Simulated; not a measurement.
The starting structures come from a database of crystals and need not be the phases stable at ambient conditions.

 Where the default PAW files enter, the runs use the earlier of the program's two default sets.

By LDA and PBEsol, the system below comes out a metal.

Input:

```
CELL_PARAMETERS angstrom
      4.90337     0.00000     0.00000
      0.00000     4.90337     0.00000
      0.00000     0.00000     4.90337
ATOMIC_POSITIONS crystal
  Ir 0.50000 0.50000 0.00000
  Ir 0.00000 0.50000 0.50000
  Ir 0.00000 0.00000 0.00000
  Ir 0.50000 0.00000 0.50000
  O  0.84987 0.15013 0.34987
  O  0.15013 0.84987 0.65013
  O  0.65013 0.84987 0.84987
  O  0.34987 0.15013 0.15013
  O  0.34987 0.34987 0.65013
  O  0.65013 0.65013 0.34987
  O  0.15013 0.65013 0.15013
  O  0.84987 0.34987 0.84987
```

Space group of this cell: Pa-3. The cell is taken as given; by PBEsol its mean pressure is -7.9 GPa.

The current runs along the normal of the first two printed vectors, the (001) plane. All runs by the program, plane waves and PAW, without spin-orbit coupling; the base is PBEsol.

```json
[
 {"run": "base", "mean pressure (GPa)": "-7.9", "G/A, both spins (10¹⁵ S/m²)": "0.93"},
 {"run": "all lengths scaled by 0.98", "mean pressure (GPa)": "12.9", "G/A, both spins (10¹⁵ S/m²)": "0.98"},
 {"run": "all lengths scaled by 1.02", "mean pressure (GPa)": "-23.1", "G/A, both spins (10¹⁵ S/m²)": "(withheld)"},
 {"run": "lda in place of pbesol", "mean pressure (GPa)": "-15.4", "G/A, both spins (10¹⁵ S/m²)": "0.93"},
 {"run": "lengths across the current scaled by 0.98, ions clamped", "mean pressure (GPa)": "5.4", "G/A, both spins (10¹⁵ S/m²)": "(withheld)"},
 {"run": "lengths across the current scaled by 1.02, ions clamped", "mean pressure (GPa)": "-18.5", "G/A, both spins (10¹⁵ S/m²)": "0.90"},
 {"run": "lengths along the current scaled by 0.97, ions clamped", "mean pressure (GPa)": "2.0", "G/A, both spins (10¹⁵ S/m²)": "0.97"}
]
```

Problem. Some entries are withheld; supply them.

Solution. 
- all lengths scaled by 1.02, G/A, both spins (10¹⁵ S/m²): 0.89
- lengths across the current scaled by 0.98, ions clamped, G/A, both spins (10¹⁵ S/m²): 0.96
